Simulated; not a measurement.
Start of a relaxation of a zigzag WS2 nanoribbon, N = 6, bare edges:

```xyz
18
Lattice="26.0000 0.0000 0.0000 0.0000 14.5000 0.0000 0.0000 0.0000 3.1800" Properties=species:S:1:pos:R:3 pbc="T T T"
S      5.6560     5.6933     0.0000
S      5.6560     8.8066     0.0000
W      6.5740     7.2500     1.5900
S      8.4100     5.6933     1.5900
S      8.4100     8.8066     1.5900
W      9.3280     7.2500     0.0000
S     11.1640     5.6933     0.0000
S     11.1640     8.8066     0.0000
W     12.0820     7.2500     1.5900
S     13.9180     5.6933     1.5900
S     13.9180     8.8066     1.5900
W     14.8360     7.2500     0.0000
S     16.6720     5.6933     0.0000
S     16.6720     8.8066     0.0000
W     17.5900     7.2500     1.5900
S     19.4260     5.6933     1.5900
S     19.4260     8.8066     1.5900
W     20.3440     7.2500     0.0000
```
Starting moments (μB, in the order of the record's atoms S S W S S W S S W S S W S S W S S W): -0.4 -0.4 -0.4 0.0 0.0 0.0 0.0 0.0 0.0 0.0 0.0 0.0 0.0 0.0 0.0 0.4 0.4 0.4.

Method: PBE (plane waves to 420 eV, PAW). Mesh 1×1×20. Collinear spin, started with opposed moments. Periodic along z alone, with about 11 Å of vacuum beside it. An idealised model, cut from the flat sheet. Values not marked SOC lack spin–orbit coupling. Fermi–Dirac width 0.05 eV. The two edges differ, and the field of the images 11 Å away isn't corrected. Atoms and the period are free.

What does it relax into, and how much energy is released?

The free energy falls by 0.260 eV a period.

```xyz
18
Lattice="26.0000 0.0000 0.0000 0.0000 14.5000 0.0000 0.0000 0.0000 3.1546" Properties=species:S:1:pos:R:3 pbc="T T T"
S      5.5493     5.7669     0.0000
S      5.5493     8.7331     0.0000
W      6.5674     7.2500     1.5773
S      8.3987     5.6698     1.5773
S      8.3987     8.8302     1.5773
W      9.3255     7.2500     0.0000
S     11.1648     5.6733     0.0000
S     11.1648     8.8267     0.0000
W     12.0924     7.2500     1.5773
S     13.9331     5.6751     1.5773
S     13.9331     8.8249     1.5773
W     14.8607     7.2500     0.0000
S     16.7063     5.6807     0.0000
S     16.7063     8.8193     0.0000
W     17.6473     7.2500     1.5773
S     19.5117     5.6234     1.5773
S     19.5117     8.8766     1.5773
W     20.2251     7.2500     0.0000
```
